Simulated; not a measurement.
Consider a (110) superlattice of 4 layers of ZnSe and 6 of HgS (both in the zinc blende type), in-plane lattice that of ZnSe; the cell holds Zn4Se4Hg6S6 (HgS held in this type, which need not be the stable form).

Method: PBE (plane waves to 420 eV, PAW). Scalar-relativistic, without spin–orbit coupling; with elements this heavy it can move edges by tenths of an eV. Its k-point mesh 8×6×2, Fermi–Dirac width 0.01 eV.

### Question
Predict its period and gap.

### Answer
| Item | Value |
|---|---|
| period | 21.30 Å |
| in-plane lattice vector | 4.054 Å |
| strain of bulk HgS held on this lattice, in plane and along the normal | -4.32 %, then +4.27 % |
| PBE gap of the superlattice over the mesh and listed points off it | under 0.05 eV, a closing that PBE's small gaps can cause |
| band offsets | not given, since the middle of a layer isn't like its bulk (the averaged potential bends, or planes rumple or pair) |
